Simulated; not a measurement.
Take C in the diamond structure (space group Fd-3m, No. 227) as the base.

```
C
1.0
    0.00000     1.77690     1.77690
    1.77690     0.00000     1.77690
    1.77690     1.77690     0.00000
C
2
Direct
  0.50000   0.50000   0.50000
  0.75000   0.75000   0.75000
```

Cartesian axes are those of the cell as printed.

Computed with DFT with PBEsol, PAW potentials and a 420 eV plane-wave cutoff, without spin-orbit coupling.

For the base:

* **Band gap**: 4.03 eV
* **Smallest direct gap**: 5.57 eV
* **Valence-band top at Γ**: 0.00, 0.00, 0.00 eV
* **Shortest interatomic distance**: 1.539 Å

It is then changed as follows: the symmetric strain tensor [0.0002 -0.0009 -0.0030; -0.0009 -0.0091 0.0157; -0.0030 0.0157 0.0074]; the atoms relax in the strained cell.

**Question.** What happens to the band gap?

**Answer.** The band gap drops by 0.35 eV to 3.68 eV.

**Question.** How does this affect the smallest direct gap?

**Answer.** The smallest direct gap decreases by 0.61 eV, from 5.57 eV to 4.96 eV.

**Question.** How does this affect the valence-band top at Γ?

**Answer.** The valence-band top at Γ (three highest levels, from the VBM) changes from 0.00, 0.00, 0.00 eV to 0.00, -0.18, -0.28 eV.

**Question.** Predict the new shortest interatomic distance.

**Answer.** The shortest interatomic distance shrinks by 0.017 Å to 1.522 Å.

No phonon test of stability was made.
